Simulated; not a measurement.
Functionals compared on CH3 on monolayer 1H MoS2, one in a 3x3 cell, started at the site 'bridge S-S (span 3.2 Å)', in the program (plane waves, PAW). The structure was relaxed with PBE; the other rows are single points on it, each with its references at the same level. Cutoff 420 eV (500 eV for r2SCAN). The points keep PBE's geometry, so the relaxation of a polaron and the settling of charge on one site are left out.

Host crystal: monolayer 1H MoS2, with a band gap (PBE, scalar-relativistic without spin-orbit coupling).

Model: 31-atom slab, 2x2x1 mesh, Fermi-Dirac 0.01 eV, dipole correction, 1 atoms held, the rest relaxed; symmetry of the start imposed; spin-polarised, no spin-orbit, no U, no dispersion correction. The starting moment vanished, although the cell has an odd number of electrons (241): the odd electron is shared equally between the two spins, in bands that are filled at some k-points and empty at others, so the zero moment may be an effect of the coarse mesh. At the end it is bonded to S. In PBE it is, or lies within 0.03 eV of, the lowest of the starts that converged. These notes are the PBE run's. RPBE: The program's check for a lower electronic state was not made. r2SCAN: The program's check for a lower electronic state was not made. Adsorption energies are against CH4(g) − ½ H2(g). A negative adsorption energy means that the adsorbate is more stable on the surface than in its reference.

```csv
functional,adsorption energy (eV),magnetic moment of the cell (μB),rough cost of the single point
PBE,2.22,0.00,–
RPBE,2.47,0.00,roughly 7 core-minutes
r2SCAN,2.10,0.00,around 17 core-minutes (rough)
```

The program is an electronic-structure code.
